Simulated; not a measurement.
## Response to strain in Ir

The parent structure is Ir in the fcc (Cu type) structure (space group Fm-3m, No. 225; a = 3.831 Å; relaxed with 0.1 eV smearing).

Strains are applied to the cell and any free atomic positions relax.

Computed with plane-wave PAW DFT at the PBEsol level (unnamed code 420 eV), without spin-orbit coupling.

Candidates:
(a) isotropic strain −3.00 %
(b) isotropic strain −1.50 %
(c) isotropic strain +2.50 %

Notes on the quantities. energy relative to the base: free energy F.

Order them by energy relative to the base, lowest first.

(b) isotropic strain −1.50 % (+36 meV/atom), (c) isotropic strain +2.50 % (+86 meV/atom), (a) isotropic strain −3.00 % (+155 meV/atom)

Whether these cells are dynamically stable was not tested. The final runs are not spin-polarised.
